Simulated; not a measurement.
(AlAs)1/(GaAs)1 zinc blende (001) superlattice on GaAs

A (001) superlattice of 1 double layers of AlAs and 1 of GaAs (both in the zinc blende type), in-plane lattice that of GaAs; the cell holds Al1As2Ga1.

Computed with PBE (plane waves to 420 eV, PAW). No spin–orbit coupling; PBE gaps are too small against experiment. Its k-point mesh 8×8×6, Fermi–Dirac width 0.01 eV.

period: 5.73 Å
in-plane lattice vector: 4.064 Å
strain of bulk AlAs held on this lattice, in plane and along the normal: +0.33 %, then -0.33 %
PBE gap of the superlattice over the mesh and listed points off it: 0.86 eV

```
CELL_PARAMETERS angstrom
      4.06417     0.00000     0.00000
      0.00000     4.06417     0.00000
      0.00000     0.00000     5.72507
ATOMIC_POSITIONS crystal
  Al 0.00000 0.00000 0.00000
  As 0.50000 0.00000 0.24824
  Ga 0.50000 0.50000 0.50000
  As 0.00000 0.50000 0.75176
```
